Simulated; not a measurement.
Strongest site found for SiH3 on several surfaces, against SiH4(g) − ½ H2(g).

Method: PBE (plane waves to 420 eV, PAW).

Counted are starts at which the adsorbate stayed together and on top. On Ru, two of its Si–H bonds are stretched to 1.79 Å, with their H atoms also bonded to the metal. Thin slabs; no dispersion, zero-point or thermal terms; negative values mean that forming the adsorbate from SiH4, with release of H2, is downhill. A value near zero doesn't mean that a free SiH3 radical wouldn't bind.

```tsv
surface, area an adsorbate	bonded to	E_ads (eV)	shortest bond to the host (Å)
hcp Ru (0001), 26 Å²	3 Ru	-2.25	2.35
bcc W (110), 29 Å²	3 W	(withheld)	2.51
fcc Au (111), 30 Å²	Au	(withheld)	2.39
bcc Mo (110), 28 Å²	3 Mo	-2.07	2.51
fcc Al (111), 28 Å²	Al	(withheld)	2.50
```

Task: Complete the blanks.

Result: 
- bcc W (110), 29 Å², E_ads (eV): -2.32
- fcc Au (111), 30 Å², E_ads (eV): -0.15
- fcc Al (111), 28 Å², E_ads (eV): 0.02
